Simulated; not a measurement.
A self-consistent single point of ZrIn3 (I4/mmm, 4 atoms in the cell) with the unnamed code.

Computed with PBEsol with spin-orbit coupling, PAW files made with PBE (plane waves; the unnamed code).

```yaml
crystal:
  lattice:
    - [-2.15006, 2.15006, 4.97804]
    - [2.15006, -2.15006, 4.97804]
    - [2.15006, 2.15006, -4.97804]
  atoms:
    - { symbol: Zr, position: [0.00000, 0.00000, 0.00000] }
    - { symbol: In, position: [0.25000, 0.75000, 0.50000] }
    - { symbol: In, position: [0.75000, 0.25000, 0.50000] }
    - { symbol: In, position: [0.50000, 0.50000, 0.00000] }
```

Reference input (self-consistent single point, DFT, PBEsol, plane waves, PAW files made with PBE): kpoints.mp_grid.grid = 7 7 7; hamiltonian.xc = pbesol; hamiltonian.pseudopotentials = {kind: paw} (an earlier, softer set of the program's PAW files); scf.occupations.method = fermi_dirac; scf.occupations.width = 0.1 eV. This run's input differs from it in these lines:

Unnamed-code input:
```diff
@@ -14,3 +14,6 @@
   xc: pbesol
-  pseudopotentials: { paw: { folder: ./paw }, kind: paw }
+  pseudopotentials: { paw: { folder: ./paw }, kind: paw_fr }
+magnetization:
+  noncollinear: true
+  spin_orbit: true
 scf:
```

The program printed (abridged):

```
SCF iter   1: F=—  HF=-20713.901594 eV  |F-HF|=—  |Δ(HF+E_count)|=         —  Δρ=4.34e-2  dr2=5.21e0  dr2_m=0.00e0 (ungated)  ethr=3.10e-3  |M|=0.00e0 ∫|m|=0.00e0 μB  |m|>n=0.0e0 m-floor=0.0e0 τ_xc=0.0e0  β_m=0.30  ⟨swp⟩=6.3  Hψ=5770  notcnv=0
all-band conjugate gradients solve this SCF's bands
preconditioner: auto → Kerker (q_TF=auto, 2.473 Å⁻¹)
spin=Noncollinear: Kerker preconditioning applied to the charge; magnetization (m_x, m_y, m_z) channels mix plain (no charge-response kernel on spin).
   [... lines left out ...]
SCF iter   7: F=—  HF=-20712.692360 eV  |F-HF|=—  |Δ(HF+E_count)|=   4.37e-5  Δρ=3.55e-5  dr2=1.96e-6  dr2_m=0.00e0 (ungated)  ethr=1.07e-7  |M|=0.00e0 ∫|m|=0.00e0 μB  |m|>n=0.0e0 m-floor=0.0e0 τ_xc=0.0e0  β_m=0.97  ⟨swp⟩=2.0  Hψ=1415  notcnv=0  defer=2
SCF iter   8: F=-20712.692360 eV  HF=-20712.692360 eV  |F-HF|=2.83e-8  |Δ(HF+E_count)|=   3.70e-7  Δρ=7.61e-6  dr2=5.12e-8  dr2_m=0.00e0 (ungated)  ethr=1.96e-10  |M|=0.00e0 ∫|m|=0.00e0 μB  |m|>n=0.0e0 m-floor=0.0e0 τ_xc=0.0e0  ⟨swp⟩=4.5  Hψ=5602  notcnv=0
SCF 1 converged in 8 iterations: F = -20712.692360 eV  dr2 = 5.12e-8
Magnetization: |M| = 0.0000 μB,  M = (+0.0000, +0.0000, +0.0000) μB
Absolute magnetization: 0.0000 μB (∫|m|)
  site 0: m = (+0.0000, +0.0000, +0.0000) μB, |m| = 0.0000 μB  (R = 1.25 Å)
  site 1: m = (+0.0000, +0.0000, +0.0000) μB, |m| = 0.0000 μB  (R = 1.25 Å)
  site 2: m = (+0.0000, +0.0000, +0.0000) μB, |m| = 0.0000 μB  (R = 1.25 Å)
  site 3: m = (+0.0000, +0.0000, +0.0000) μB, |m| = 0.0000 μB  (R = 1.25 Å)
Free energy (F): -20712.692360 eV
Internal energy: -20712.643769 eV  (E = F + TS)
E sigma→0 (E₀):  -20712.668065 eV
Entropy (-TS):   -0.048591 eV (-12.148 meV/atom)
Fermi energy:    12.361731 eV
--- Forces (eV/Å), atoms counted from 1 ---
  atom   1  Zr     0.00000000     0.00000000    -0.00000000
   [... zero for the other atoms too ...]
--- Stress (GPa, compression-positive) ---
       -4.354973       0.000000       0.000000
        0.000000      -4.354973       0.000000
        0.000000       0.000000      -4.059069
  P = ⅓ Tr σ = -4.2563 GPa (-42.563 kbar)
  The stress holds the Pulay correction. Without it, at fixed plane waves, as pw.x and ABINIT print it: P = -4.2927 GPa
```

The run converged in 8 iterations. Against the reference run the pressure moves little (-4.16 to -4.26 GPa).

The starting cell comes from a database of computed structures (which also holds hypothetical and non-ambient phases and stackings), without a prior relaxation at this level. Its lattice was rescaled by a random factor within 2.5 % of one. With a pressure of about -4 GPa the cell is away from its equilibrium volume at this level. The unnamed code's pressure includes its estimate of the finite-basis (Pulay) stress.
